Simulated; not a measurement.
## Hops of F vacancy in ScF3 (R-3c), charge state +1

Defect: F vacancy in ScF3, charge state +1. The host was set up as R-3c, but its relaxed lattice is cubic within the run's precision, without the octahedral tilts of the rhombohedral phase. Level of theory: PBE, PAW (plane waves to 420 eV).

Settings: 96 host sites, the relaxed PBE lattice, the Γ point alone, smearing 0.01 eV, spin-restricted, no image-charge correction. No zero-point or tunnelling terms. The charge state is imposed; whether it is stable for some Fermi level was not computed. Forms of the defect that were not tried may lie lower.

Barriers: single points on a 2×2×2 k-point mesh shifted by half a step along c at the bands' geometries.

```tsv
Route	Start site over the lowest site run (eV)	Hop (Å)	Forward barrier (eV)	Backward barrier (eV)	Neighbours at the start	Neighbours at the saddle	Saddle order	Forward, on the band's own sampling (eV)
one F atom jumps into the vacancy from a nearby F site	0.00	2.54	0.43	0.43	Sc at 2.00, Sc at 2.10 Å	Sc at 1.90 Å	not checked, on a symmetry element	0.43
one F atom jumps into the vacancy from a nearby F site	0.00	2.64	0.47	0.47	Sc at 2.01, Sc at 2.09 Å	Sc at 1.90 Å	not checked, on a symmetry element	0.47
```

In the cubic host the two hops are equivalent by symmetry. They differ here because the supercell isn't cubic, so the gap between their barriers is a finite-size effect and no preference for one route.

Paths come from CI-NEB runs.  A band can be held on a symmetry element, so unchecked saddle points there may be too high.

The whole set of runs took roughly 1.8 core-hours.
